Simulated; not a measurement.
# Al: 7 layers

Base system: Al in the fcc (Cu type) structure (space group Fm-3m, No. 225; a = 4.040 Å). Axes: x, y, z lie along the cube axes.

Now apply this change: a free-standing slab of 7 layers (7 atoms, 1 a layer) is cut normal to [111], with 15 Å of vacuum and the in-plane cell held at bulk.

Computed with PBE (PAW, without spin-orbit coupling), earlier PAW set. Γ-centred 19×19×1 mesh, Fermi–Dirac width 0.05 eV, for the changed cell.

- Layer's space group (with vacuum) = P-3m1 (No. 164)
- Shortest interatomic distance = 2.843 Å (base 2.857 Å)
- Band gap = zero (base zero)
- Excess energy per area of both faces (slab less bulk energy over the cell's area: twice a surface energy) = 1.7 J/m² (uncertain by up to 0.2 J/m²)
- Change of the spacing d12 from its bulk value of 2.332 Å = +0.9 %
- Change of the spacing d23 from its bulk value of 2.332 Å = -0.7 %

Slab and bulk use different k-meshes, which limits the precision of the excess energy. Stability against distortions was not tested.
